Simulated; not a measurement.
A structure of B0.125Al0.875N (wurtzite type, (0001) cell of 16 atoms) strained to AlN (held in plane at the lattice of AlN; the alloy is one fixed pattern in a 16-atom cell, repeated, and so ordered) off equilibrium:

```
CELL_PARAMETERS angstrom
      6.26040     0.00000     0.00000
     -3.13020     5.42167     0.00000
      0.00000     0.00000     4.83951
ATOMIC_POSITIONS crystal
  Al 0.16667 0.33333 0.00000
  Al 0.16667 0.83333 0.00000
  Al 0.66667 0.33333 0.00000
  Al 0.66667 0.83333 0.00000
  N  0.16667 0.33333 0.37600
  N  0.16667 0.83333 0.37600
  N  0.66667 0.33333 0.37600
  N  0.66667 0.83333 0.37600
  B  0.33333 0.16667 0.50000
  Al 0.33333 0.66667 0.50000
  Al 0.83333 0.16667 0.50000
  Al 0.83333 0.66667 0.50000
  N  0.33333 0.16667 0.87600
  N  0.33333 0.66667 0.87600
  N  0.83333 0.16667 0.87600
  N  0.83333 0.66667 0.87600
```

Level of theory: PBE (plane waves to 420 eV, PAW). No spin–orbit coupling. Its k-point mesh 6×6×7, Fermi–Dirac width 0.01 eV.

Question: What forces act on the atoms (eV/Å, in the order given), and what is the pressure?

Answer: 
```csv
atom,Fx,Fy,Fz
Al1,0.234,-0.135,-1.365
Al2,0.000,0.271,-1.365
Al3,-0.234,-0.135,-1.365
Al4,0.000,0.000,-0.999
N5,2.107,-1.217,1.698
N6,0.000,2.433,1.698
N7,-2.107,-1.217,1.698
N8,0.000,0.000,1.023
B9,0.000,0.000,1.043
Al10,0.438,0.253,-0.743
Al11,0.000,-0.506,-0.743
Al12,-0.438,0.253,-0.743
N13,0.000,0.000,-3.053
N14,-0.083,-0.048,1.071
N15,0.000,0.096,1.071
N16,0.083,-0.048,1.071
```

Pressure: -1.14 GPa.
